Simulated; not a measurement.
Step 5 of the relaxation of H interstitial in MgB2 (P6/mmm), charge 0: positions (Å) and forces (eV/Å). These are PBE, PAW (plane waves to 420 eV) values and carry that method's errors. 4×4×4 shifted k-points, no spin polarisation. The relaxation began from host sites. No random moves were made, so the site's symmetry is held. Other starts of this defect can end lower.

```
109
Lattice="9.2264 0.0000 0.0000 0.0000 10.6538 0.0000 0.0000 0.0000 10.5707" Properties=species:S:1:pos:R:3:forces:R:3 pbc="T T T"
Mg    -0.0504     0.0000    -0.1137   -0.0156    0.0000    0.0934
Mg     1.5332     2.6852    -0.0283   -0.0096   -0.0113   -0.0207
B     -0.0079     1.8195     1.7618    0.0421   -0.1883    0.0000
B     -0.0056     3.5719     1.7618   -0.0402    0.0381    0.0000
B      1.5690     1.0403     1.7618   -0.3770    0.1325    0.0000
B      1.5329     4.4383     1.7618    0.0410    0.0789    0.0000
Mg    -0.0504     0.0000     3.6373   -0.0156    0.0000   -0.0934
Mg     1.5332     2.6852     3.5518   -0.0096   -0.0113    0.0207
B     -0.0112     1.7831     5.2955    0.0149   -0.0131    0.0000
B     -0.0074     3.5528     5.2899   -0.0108    0.0074    0.0019
B      1.5319     0.8885     5.2850    0.0145    0.0099    0.0078
B      1.5321     4.4414     5.2903   -0.0030    0.0220   -0.0037
Mg    -0.0091     0.0000     7.0472    0.0025    0.0000    0.0000
Mg     1.5326     2.6645     7.0472    0.0004    0.0032    0.0000
B     -0.0112     1.7831     8.7988    0.0149   -0.0131    0.0000
B     -0.0074     3.5528     8.8044   -0.0108    0.0074   -0.0019
B      1.5319     0.8885     8.8093    0.0145    0.0099   -0.0078
B      1.5321     4.4414     8.8040   -0.0030    0.0220    0.0037
Mg    -0.0083     5.3269    -0.0014    0.0073    0.0000   -0.0077
Mg     1.5332     7.9685    -0.0283   -0.0096    0.0113   -0.0207
B     -0.0056     7.0818     1.7618   -0.0402   -0.0381    0.0000
B     -0.0079     8.8343     1.7618    0.0421    0.1883    0.0000
B      1.5329     6.2155     1.7618    0.0410   -0.0789    0.0000
B      1.5690     9.6135     1.7618   -0.3770   -0.1325    0.0000
Mg    -0.0083     5.3269     3.5250    0.0073    0.0000    0.0077
Mg     1.5332     7.9685     3.5518   -0.0096    0.0113    0.0207
B     -0.0074     7.1010     5.2899   -0.0108   -0.0074    0.0019
B     -0.0112     8.8706     5.2955    0.0149    0.0131    0.0000
B      1.5321     6.2123     5.2903   -0.0030   -0.0220   -0.0037
B      1.5319     9.7652     5.2850    0.0145   -0.0099    0.0078
Mg    -0.0056     5.3269     7.0472   -0.0045    0.0000    0.0000
Mg     1.5326     7.9892     7.0472    0.0004   -0.0032    0.0000
B     -0.0074     7.1010     8.8044   -0.0108   -0.0074   -0.0019
B     -0.0112     8.8706     8.7988    0.0149    0.0131    0.0000
B      1.5321     6.2123     8.8040   -0.0030   -0.0220    0.0037
B      1.5319     9.7652     8.8093    0.0145   -0.0099   -0.0078
Mg     3.0954     0.0000    -0.0246   -0.0136    0.0000   -0.0106
Mg     4.6152     2.6629    -0.0031   -0.0029    0.0219    0.0082
B      3.0960     1.7617     1.7618    0.1676    0.1247    0.0000
B      3.0654     3.5409     1.7618    0.0966    0.0956    0.0000
B      4.6253     0.8851     1.7618   -0.0066    0.0116    0.0000
B      4.6045     4.4394     1.7618   -0.0021   -0.0336    0.0000
Mg     3.0954     0.0000     3.5482   -0.0136    0.0000    0.0106
Mg     4.6152     2.6629     3.5267   -0.0029    0.0219   -0.0082
B      3.0729     1.7788     5.2880   -0.0230   -0.0169   -0.0014
B      3.0711     3.5514     5.2884    0.0082    0.0049   -0.0014
B      4.6098     0.8898     5.2890   -0.0204   -0.0160   -0.0045
B      4.6080     4.4413     5.2859   -0.0049    0.0003    0.0017
Mg     3.0706     0.0000     7.0472   -0.0016    0.0000    0.0000
Mg     4.6068     2.6664     7.0472   -0.0043   -0.0069    0.0000
B      3.0729     1.7788     8.8063   -0.0230   -0.0169    0.0014
B      3.0711     3.5514     8.8059    0.0082    0.0049    0.0014
B      4.6098     0.8898     8.8053   -0.0204   -0.0160    0.0045
B      4.6080     4.4413     8.8084   -0.0049    0.0003   -0.0017
Mg     3.0715     5.3269     0.0013   -0.0009    0.0000    0.0011
Mg     4.6152     7.9909    -0.0031   -0.0029   -0.0219    0.0082
B      3.0654     7.1128     1.7618    0.0966   -0.0956    0.0000
B      3.0960     8.8920     1.7618    0.1676   -0.1247    0.0000
B      4.6045     6.2144     1.7618   -0.0021    0.0336    0.0000
B      4.6253     9.7687     1.7618   -0.0066   -0.0116    0.0000
Mg     3.0715     5.3269     3.5223   -0.0009    0.0000   -0.0011
Mg     4.6152     7.9909     3.5267   -0.0029   -0.0219   -0.0082
B      3.0711     7.1024     5.2884    0.0082   -0.0049   -0.0014
B      3.0729     8.8749     5.2880   -0.0230    0.0169   -0.0014
B      4.6080     6.2124     5.2859   -0.0049   -0.0003    0.0017
B      4.6098     9.7639     5.2890   -0.0204    0.0160   -0.0045
Mg     3.0696     5.3269     7.0472    0.0043    0.0000    0.0000
Mg     4.6068     7.9874     7.0472   -0.0043    0.0069    0.0000
B      3.0711     7.1024     8.8059    0.0082   -0.0049    0.0014
B      3.0729     8.8749     8.8063   -0.0230    0.0169    0.0014
B      4.6080     6.2124     8.8084   -0.0049   -0.0003   -0.0017
B      4.6098     9.7639     8.8053   -0.0204    0.0160    0.0045
Mg     6.1502     0.0000     0.0014   -0.0050    0.0000   -0.0114
Mg     7.6785     2.6693    -0.0038    0.0075    0.0091   -0.0036
B      6.1559     1.7689     1.7618   -0.0467    0.0579    0.0000
B      6.1488     3.5456     1.7618   -0.0395    0.0533    0.0000
B      7.6963     0.8968     1.7618    0.2058   -0.1036    0.0000
B      7.6764     4.4457     1.7618    0.0236   -0.0539    0.0000
Mg     6.1502     0.0000     3.5221   -0.0050    0.0000    0.0114
Mg     7.6785     2.6693     3.5273    0.0075    0.0091    0.0036
B      6.1431     1.7791     5.2901   -0.0099   -0.0015    0.0048
B      6.1446     3.5520     5.2864   -0.0059    0.0037   -0.0031
B      7.6721     0.8933     5.2983    0.0280   -0.0298    0.0084
B      7.6816     4.4419     5.2870   -0.0004   -0.0032   -0.0003
Mg     6.1401     0.0000     7.0472    0.0019    0.0000    0.0000
Mg     7.6796     2.6684     7.0472    0.0027   -0.0021    0.0000
B      6.1431     1.7791     8.8042   -0.0099   -0.0015   -0.0048
B      6.1446     3.5520     8.8079   -0.0059    0.0037    0.0031
B      7.6721     0.8933     8.7960    0.0280   -0.0298   -0.0084
B      7.6816     4.4419     8.8073   -0.0004   -0.0032    0.0003
Mg     6.1431     5.3269     0.0013   -0.0041    0.0000   -0.0008
Mg     7.6785     7.9844    -0.0038    0.0075   -0.0091   -0.0036
B      6.1488     7.1082     1.7618   -0.0395   -0.0533    0.0000
B      6.1559     8.8848     1.7618   -0.0467   -0.0579    0.0000
B      7.6764     6.2080     1.7618    0.0236    0.0539    0.0000
B      7.6963     9.7570     1.7618    0.2058    0.1036    0.0000
Mg     6.1431     5.3269     3.5223   -0.0041    0.0000    0.0008
Mg     7.6785     7.9844     3.5273    0.0075   -0.0091    0.0036
B      6.1446     7.1018     5.2864   -0.0059   -0.0037   -0.0031
B      6.1431     8.8747     5.2901   -0.0099    0.0015    0.0048
B      7.6816     6.2119     5.2870   -0.0004    0.0032   -0.0003
B      7.6721     9.7604     5.2983    0.0280    0.0298    0.0084
Mg     6.1444     5.3269     7.0472   -0.0025    0.0000    0.0000
Mg     7.6796     7.9854     7.0472    0.0027    0.0021    0.0000
B      6.1446     7.1018     8.8079   -0.0059   -0.0037    0.0031
B      6.1431     8.8747     8.8042   -0.0099    0.0015   -0.0048
B      7.6816     6.2119     8.8073   -0.0004    0.0032    0.0003
B      7.6721     9.7604     8.7960    0.0280    0.0298   -0.0084
H      0.8422     0.0000     1.7618    0.0086    0.0000    0.0000
```

The cell's energy here lies 0.048 eV above the relaxed end, reached after 11 steps.
